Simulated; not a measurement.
# A computed series for FeHO2: element substitutions

The reference is FeHO2 (space group Pmn2_1, No. 31; run as a low-spin ferromagnet; a cell from a computed database, its experimental status unchecked).

```
FeHO2
1.0
    2.77414     0.00000     0.00000
    0.00000     4.20453     0.00000
    0.00000     0.00000     4.68596
Fe H O
2 2 4
Cartesian
  1.38707   3.10213   2.38793
  0.00000   1.10239   0.04495
  1.38707   3.29416   4.67873
  0.00000   0.91037   2.33575
  1.38707   4.14953   4.03414
  0.00000   0.05500   1.69116
  1.38707   2.15061   0.76312
  0.00000   2.05392   3.10610
```

Each row replaces one element on all its sites; cell and atoms are relaxed.

The values are results of DFT with PBEsol, PAW potentials and a 420 eV plane-wave cutoff, spin-orbit coupling left out, not measurements.

```
variant  band gap     density
-------  --------  ----------
base         zero  5.40 g/cm³
Fe → B    5.45 eV  2.82 g/cm³
Fe → Hg      zero  8.96 g/cm³
O → F        zero  4.08 g/cm³
```

Whether these cells are dynamically stable was not tested. As relaxed here, BHO2, HgHO2 and FeHF2 are hypothetical phases, not in the database extracts checked. No Hubbard U is applied and the magnetic state is the run's own (FeHO2 ferromagnetic; FeHF2 ferromagnetic); antiferromagnetic order, which fits in these two-iron cells, was not tried and can change the gap and the density. FeHO2 started high-spin but ended low-spin, with about 0.8 μB per Fe and a much smaller cell. The real phase, ε-FeOOH, is a high-spin antiferromagnetic insulator at ambient pressure, so the zero gap and high density of the base row belong to the low-spin state and not to the real material. Spin-polarised in the final run: base and FeHF2; the other runs are not. BHO2 and FeHF2 (to Pnnm) changed shape or symmetry markedly on relaxing and may have left the parent's structure type.
